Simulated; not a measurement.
Al on the 1x1 (110) surface of bcc W, one in a 2x2 cell, energies for each (28.7 Å²). Energies are against an atom of fcc Al, without zero-point or thermal terms; each row is named by its start.

The numbers are results of PBE (plane waves to 420 eV, PAW), not measurements.

### Question
Which site binds most strongly?
A. top W
B. bridge W-W (span 3.2 Å)
C. bridge W-W (span 2.8 Å)

### Answer
B, bridge W-W (span 3.2 Å). Adsorption energies: bridge W-W (span 3.2 Å) -0.42 eV; bridge W-W (span 2.8 Å) 0.11 eV; top W 0.57 eV.
